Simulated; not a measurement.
Start from ZrB2 (space group P6/mmm, No. 191; a = 3.155 Å, c = 3.506 Å; relaxed with 0.1 eV smearing). Axes: x lies along a and z along c of the hexagonal cell.

All numbers come from PBEsol (PAW, no spin-orbit coupling).

Base values:

```
Property                         Value
-----------------------------  -------
Pressure                       0.0 GPa
Shortest interatomic distance  1.822 Å
```

One thing is altered: the cell is compressed by 1.00 % along z with no lateral relaxation; the atoms relax in the strained cell.

Task: How does this affect the pressure?

Result: The pressure (mean of the normal stresses, compression positive) goes from zero to 2.4 GPa.

Task: What does the calculation give for the energy relative to the base after the change?

Result: The energy grows by 1.5 meV/atom.

Task: How does this affect the shortest interatomic distance?

Result: The shortest interatomic distance stays 1.822 Å.

No phonon test of stability was made. The final runs are not spin-polarised.
